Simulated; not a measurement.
The starting structures come from a database of crystals and need not be the phases stable at ambient conditions.

# Evanescent states of HfSiO₄ (I4_1/amd, 12 atoms a cell, 10.7 Å³ an atom, 2 GPa at this level) along the normal of (110)

Computed with r2SCAN (plane waves, PAW).

The gap is the functional's own, uncorrected, and κ follows it; spin-orbit coupling is left out. Mid-gap means the computed energy nearest the middle.

Energies count from the valence-band top; κ is the least over a 6×6 mesh across the current.

```csv
E (eV),κ (1/Å),where
0.14,0.232,Γ
0.42,0.325,Γ
0.70,0.358,Γ
0.98,0.384,Γ
1.26,0.405,Γ
1.54,0.422,Γ
1.82,0.436,Γ
2.10,0.446,Γ
2.38,0.454,Γ
2.66,0.459,Γ
2.94,0.462,Γ
3.22,0.462,Γ
3.50,0.460,Γ
3.78,0.455,Γ
4.06,0.449,Γ
4.34,0.439,Γ
4.62,0.427,Γ
4.90,0.413,Γ
5.18,0.395,Γ
5.46,0.347,off Γ
5.74,0.271,off Γ
6.02,0.124,off Γ
```

Task: How thick must the barrier be to attenuate the transmission by 10^6 when the electrodes' Fermi level lies at 5.74 eV, and what attenuation does that film give at 5.46 eV?

Result: d = 6 ln 10 / (2 × 0.271) = 25.5 Å. At 5.46 eV it gives 6 × 0.347/0.271 = 7.7 decades.
